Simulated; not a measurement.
```yaml
crystal:
  lattice:
    - [5.69136, 0.00000, 0.00000]
    - [0.00000, 9.37695, 0.00000]
    - [0.00000, 0.00000, 5.10977]
  atoms:
    - { symbol: Ti, position: [0.58571, 0.36825, 0.29244] }
    - { symbol: Sn, position: [0.57370, 0.88161, 0.29765] }
    - { symbol: Ti, position: [0.91429, 0.36825, 0.79244] }
    - { symbol: Sn, position: [0.92630, 0.88161, 0.79765] }
    - { symbol: Ti, position: [0.41429, 0.13175, 0.79244] }
    - { symbol: Sn, position: [0.42630, 0.61839, 0.79765] }
    - { symbol: Ti, position: [0.08571, 0.13175, 0.29244] }
    - { symbol: Sn, position: [0.07370, 0.61839, 0.29765] }
    - { symbol: O, position: [0.85554, 0.47906, 0.10797] }
    - { symbol: O, position: [0.87174, 0.99839, 0.14022] }
    - { symbol: O, position: [0.64446, 0.47906, 0.60797] }
    - { symbol: O, position: [0.62826, 0.99839, 0.64022] }
    - { symbol: O, position: [0.14446, 0.02094, 0.60797] }
    - { symbol: O, position: [0.12826, 0.50161, 0.64022] }
    - { symbol: O, position: [0.35554, 0.02094, 0.10797] }
    - { symbol: O, position: [0.37174, 0.50161, 0.14022] }
    - { symbol: O, position: [0.37684, 0.23950, 0.45616] }
    - { symbol: O, position: [0.34706, 0.74070, 0.47357] }
    - { symbol: O, position: [0.12316, 0.23950, 0.95616] }
    - { symbol: O, position: [0.15294, 0.74070, 0.97357] }
    - { symbol: O, position: [0.62316, 0.26050, 0.95616] }
    - { symbol: O, position: [0.65294, 0.75930, 0.97357] }
    - { symbol: O, position: [0.87684, 0.26050, 0.45616] }
    - { symbol: O, position: [0.84706, 0.75930, 0.47357] }
```

All values below come from PBE (plane waves to 420 eV, PAW). Spin–orbit coupling is left out; the runs are not spin-polarised. Its k-point mesh 4×2×4, Fermi–Dirac width 0.01 eV.

Q: Give the composition and order of this alloy cell, and its volume, bond lengths and gap.

A: A 24-atom cell of (Ti,Sn)O2 started in the polar orthorhombic (Pca2_1) structure, site fractions Ti 0.500, Sn 0.500, short-range order +0.50 among the nearest mixed sites of the first mixed sublattice (0 is random, a negative value favours unlike neighbours), space group Pca2_1 at the end, an ordered arrangement that its symmetry holds.
- volume per atom = 11.36 Å³
- O–Ti bonds (within 1.22 times the sum of covalent radii) = 1.991 Å on average, from 1.890 to 2.113 (24)
- O–Sn bonds (within 1.22 times the sum of covalent radii) = 2.093 Å on average, from 2.046 to 2.173 (24)
- check of the structure type = not passed: over a tenth of the atoms count other neighbours than the ideal type within 1.2 times their shortest bond (scaled by covalent radii), so no mixing enthalpy is given
- PBE gap over the mesh and listed points off it = 2.56 eV
